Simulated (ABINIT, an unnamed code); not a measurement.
An unnamed-code input for a self-consistent single point of FePt (P4/mmm, 2 atoms in the cell) (DFT, PBE, plane waves, PAW files):

Unnamed-code input:
```yaml
crystal:
  lattice:
    - [2.793745, 0.000000, 0.000000]
    - [0.000000, 2.793745, 0.000000]
    - [0.000000, 0.000000, 3.827430]
  atoms:
    - { symbol: Fe, position: [0.000000, 0.000000, 0.000000], spin: 4.0 }
    - { symbol: Pt, position: [0.500000, 0.500000, 0.500000], spin: 1.0 }
basis:
  ecutwfc: 420.0 eV
kpoints:
  mp_grid: { grid: [12, 12, 9] }
hamiltonian:
  xc: pbe
  pseudopotentials: { paw: { folder: ./paw }, kind: paw }
magnetization:
  spin_polarized: true
scf:
  occupations: { method: fermi_dirac, width: 0.136 eV }
output:
  forces: true
  eigenvalues: true
  stress: true
```

Question: Write the same calculation as an input for ABINIT.

Answer: This is the input that was run; spellings and numerical settings could be chosen otherwise.

```
# FePt, PseudoDojo nc-sr-05 PBE standard
pp_dirpath "./"
pseudos "Fe.upf, Pt.upf"
acell 3*1.0 Angstrom
rprim
         2.7937450000    0.0000000000    0.0000000000
         0.0000000000    2.7937450000    0.0000000000
         0.0000000000    0.0000000000    3.8274300000
natom 2
ntypat 2
znucl 26 78
typat 1 2
xred
         0.0000000000    0.0000000000    0.0000000000
         0.5000000000    0.5000000000    0.5000000000
ecut 45
ixc 11
nsppol 2
spinat
      0 0 4
      0 0 1
occopt 3
tsmear 0.136 eV
nband 27
kptopt 1
ngkpt 12 12 9
nshiftk 1
shiftk 0 0 0
nstep 100
toldfe 1.0e-09
prtwf 0
prtden 0
prtvol 1
enunit 2
```

Basis settings and potentials, where a program has them, do not carry over. This input uses DFT, PBE, plane waves, norm-conserving pseudopotentials (PseudoDojo nc-sr-05 PBE standard). Both were run: pressure -10.64 GPa in the unnamed code and -10.02 in ABINIT; size of the net moment 1.71 μB/atom in the unnamed code and 1.74 in ABINIT. The unnamed code's pressure is the one without its finite-basis correction.

On the unnamed code: the starting cell comes from a database of computed structures (which also holds hypothetical and non-ambient phases and stackings), without a prior relaxation at this level. Its lattice was rescaled by a random factor within 2.5 % of one. The magnetic order is the one reached from the typed start; others were not searched systematically. With a pressure of about -11 GPa the cell is away from its equilibrium volume at this level.

On ABINIT: the starting cell comes from a database of computed structures (which also holds hypothetical and non-ambient phases and stackings), without a prior relaxation at this level. Its lattice was rescaled by a random factor within 2.5 % of one. The magnetic order is the one reached from the typed start; others were not searched systematically. With a pressure of about -10 GPa the cell is away from its equilibrium volume at this level.
